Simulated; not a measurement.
BN, response to strain

Consider BN in the h-BN type structure (space group P6_3/mmc, No. 194; a = 2.5005 Å, c = 6.4112 Å; layered, stacked along the Cartesian z axis). Axes: x lies along a and z along c of the hexagonal cell.

Strains are applied to the cell and any free atomic positions relax; under biaxial strain the out-of-plane vector relaxes too.

Calculations: Kohn–Sham DFT with the PBEsol-D3(BJ) functional, run with PAW and 420 eV plane waves, without spin-orbit coupling.

Notes on the quantities. pressure: mean of the normal stresses, compression positive.

| variant | band gap | gap character | pressure | shortest interatomic distance |
|---|---|---|---|---|
| base | 4.08 eV | indirect, k = (0.267, 1/3, 0) in the run's primitive reciprocal basis → M | 0.00 GPa | 1.444 Å |
| biaxial strain −4.27 %, plane normal [001], relaxed out of plane | 4.29 eV | indirect, k = (0.267, -0.400, 0) in the run's primitive reciprocal basis → M | 40.11 GPa | 1.382 Å |
| biaxial strain −1.83 %, plane normal [001], relaxed out of plane | 4.17 eV | indirect, k = (0.267, -0.400, 0) in the run's primitive reciprocal basis → M | 15.06 GPa | 1.417 Å |
| biaxial strain −0.31 %, plane normal [001], relaxed out of plane | 4.09 eV | indirect, K–Γ (9 % along) → M | 2.36 GPa | 1.439 Å |
| isotropic strain −2.61 % | 4.15 eV | – | 23.37 GPa | 1.406 Å |
| isotropic strain +0.88 % | 4.06 eV | indirect, k = (0.267, 1/3, 0) in the run's primitive reciprocal basis → M | -6.39 GPa | 1.456 Å |
| isotropic strain +1.17 % | 4.05 eV | indirect, k = (0.267, 1/3, 0) in the run's primitive reciprocal basis → M | -8.35 GPa | 1.461 Å |
| uniaxial strain ε_xx = +5.69 % | 3.81 eV | indirect, k = (0.200, 0.400, 0) in the run's primitive reciprocal basis → S | -18.20 GPa | 1.457 Å |
| uniaxial strain ε_yy = −5.47 % | 4.02 eV | indirect, Y–C₀ (80 % along) → S | 24.00 GPa | (withheld) |
| tensor shear ε_yz = +2.04 % | 4.07 eV | indirect, D → Y₂ | -0.07 GPa | 1.444 Å |

Complete the table.


- uniaxial strain ε_yy = −5.47 %, shortest interatomic distance: 1.387 Å

Stability against distortions was not tested. k-point labels follow each cell's own Brillouin zone. The biaxially strained cells use another choice of in-plane lattice vectors, so their k = (0.267, -0.400, 0) is the same point as k = (0.267, 1/3, 0) in the base cell. Band edges are located only among the sampled k-points, so small shifts in their position are not resolved.
